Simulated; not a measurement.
**A computed series for SnS2: response to strain**

Consider SnS₂ in the CdI2 type structure (space group P-3m1, No. 164; a = 3.669 Å, c = 5.806 Å; layered, stacked along the Cartesian z axis). Axes: x lies along a and z along c of the hexagonal cell.

Strains are applied to the cell and any free atomic positions relax; under biaxial strain the out-of-plane vector relaxes too; under stress the whole cell relaxes.

Calculations: PBE-D3(BJ) (plane waves to 420 eV, PAW, no spin-orbit coupling).

Notes on the quantities. pressure: mean of the normal stresses, compression positive.

| variant | pressure | band gap | gap character |
|---|---|---|---|
| base | 0.00 GPa | 1.27 eV | indirect, K–Γ (87 % along) → k = (0, 0.400, 1/3) in the run's primitive reciprocal basis |
| biaxial strain −4.10 %, plane normal [001], relaxed out of plane | 4.80 GPa | 1.29 eV | indirect, k = (0, 0.100, 0.167) in the run's primitive reciprocal basis → L–M (17 % along) |
| biaxial strain −3.86 %, plane normal [001], relaxed out of plane | 4.47 GPa | 1.31 eV | indirect, k = (0, 0.100, 0.167) in the run's primitive reciprocal basis → L–M (17 % along) |
| biaxial strain −3.59 %, plane normal [001], relaxed out of plane | 4.11 GPa | 1.33 eV | indirect, k = (0, 0.100, 0.167) in the run's primitive reciprocal basis → L–M (33 % along) |
| biaxial strain +2.30 %, plane normal [001], relaxed out of plane | -2.02 GPa | 0.99 eV | indirect, Γ → k = (0, 0.400, -1/3) in the run's primitive reciprocal basis |
| biaxial strain +4.81 %, plane normal [001], relaxed out of plane | -3.78 GPa | 0.46 eV | direct at Γ |
| isotropic strain −2.12 % | 3.33 GPa | 1.22 eV | – |
| uniaxial strain ε_yy = −1.62 % | ___ | ___ | indirect, Γ–C (20 % along) → k = (0, -1/2, 1/3) in the run's primitive reciprocal basis |
| tensor shear ε_xy = +3.91 % | 0.27 GPa | 0.97 eV | indirect, k = (0.100, 0.100, 0) in the run's primitive reciprocal basis → k = (0.400, -0.400, 1/3) in the run's primitive reciprocal basis |
| uniaxial stress, 8 GPa tension along x | – | 0.34 eV | indirect, Γ → k = (0, -1/2, 0.167) in the run's primitive reciprocal basis |

Problem. What belongs in the blanks?

Solution. 
- uniaxial strain ε_yy = −1.62 %, pressure: 0.98 GPa
- uniaxial strain ε_yy = −1.62 %, band gap: 1.23 eV

Stability under load was not tested beyond the relaxation. Labels are those of the standard path for the cell's own space group.

The program is a code for electronic structure.
